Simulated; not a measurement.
A geometry from early in the relaxation of the (100) surface of rock-salt TaC, Mg on half the Ta sites of the top plane, c(2x2) (bottom of the slab: a bare face, its two planes held).

Host crystal: rock-salt TaC, a metal or without a clear band gap (PBE).

```xyz
24
Lattice="3.1647 3.1647 0.0000 -3.1647 3.1647 0.0000 0.0000 0.0000 27.5000" Properties=species:S:1:pos:R:3 pbc="T T T"
C      0.0000     0.0000     8.1990
C      0.0000     3.1647     8.1990
Ta     1.5824     1.5824     8.1990
Ta    -1.5824     1.5824     8.1990
C      1.5824     1.5824    10.4368
C     -1.5824     1.5824    10.4368
Ta     0.0000     0.0000    10.4368
Ta     0.0000     3.1647    10.4368
C      0.0000     0.0000    12.6746
C      0.0000     3.1647    12.6746
Ta     1.5824     1.5824    12.6746
Ta    -1.5824     1.5824    12.6746
C      1.5824     1.5824    14.9124
C     -1.5824     1.5824    14.9124
Ta     0.0000     0.0000    14.9124
Ta     0.0000     3.1647    14.9124
C      0.0000     0.0000    17.1502
C      0.0000     3.1647    17.1502
Ta     1.5824     1.5824    17.1502
Ta    -1.5824     1.5824    17.1502
C      1.5824     1.5824    19.3010
C     -1.5824     1.5824    19.3010
Mg     0.0000     0.0000    19.3010
Ta     0.0000     3.1647    19.3010
```

Slab: 24 atoms, 11.1 Å thick at the start; k 9x9x1, smearing 0.1 eV, dipole-corrected; one frame; symmetry of the start imposed; no spin, no spin-orbit, no U.

### Question
Which of the free atoms feel forces over three tenths of the largest in PBE, and what are they? Held atoms (counted from 1): 1, 2, 3, 4, 5, 6, 7, 8.

### Answer


```csv
atom,Fx (eV/Å),Fy,Fz
Ta24,0.00,0.00,-1.90
C17,0.00,0.00,-1.42
Mg23,0.00,0.00,1.04
C18,0.00,0.00,0.70
C21,0.00,0.00,0.64
C22,0.00,0.00,0.64
```
